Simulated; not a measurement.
# PBE against r2SCAN: TlI, biaxial strain −2.70 %, plane normal [110], relaxed out of plane

Base system: TlI in the CsCl type structure (space group Pm-3m, No. 221; a = 4.286 Å; a model cell). Axes: x, y, z lie along the cube axes.

(Cell as relaxed with PBE.)

Levels (PAW): PBE (420 eV, no spin-orbit coupling); r2SCAN (500 eV, without spin-orbit coupling).

Each level relaxes its own structure.

```json
[
 {"base": "volume per atom", "PBE": "39.37 Å³", "r2SCAN": "38.25 Å³"},
 {"base": "lattice parameter a", "PBE": "4.286 Å", "r2SCAN": "4.245 Å"},
 {"base": "band gap", "PBE": "1.82 eV", "r2SCAN": "2.08 eV"}
]
```

The change: compressive biaxial strain of 2.70 % in the plane normal to [110], as in epitaxy on a mismatched substrate; the out-of-plane cell vector and the atoms relax.

| quantity | PBE | r2SCAN |
|---|---|---|
| ratio −ε⊥/ε∥ | 0.99 | 0.93 |
| band gap | 1.62 eV | 1.86 eV |
| mean in-plane stress (compression positive) | +0.8 GPa | +1.1 GPa |
| smallest direct gap | 1.99 eV | 2.37 eV |

PBE's ratio −ε⊥/ε∥ lies 0.06 above r2SCAN's; PBE's band gap lies 0.24 eV below r2SCAN's; PBE's in-plane stress lies 0.22 GPa below r2SCAN's; PBE's smallest direct gap lies 0.38 eV below r2SCAN's. Neither level is exact; r2SCAN is the comparison here, not a measurement.

Spin-orbit coupling, missing from the scalar runs, can matter with I and Tl. Stability against distortions was not tested.
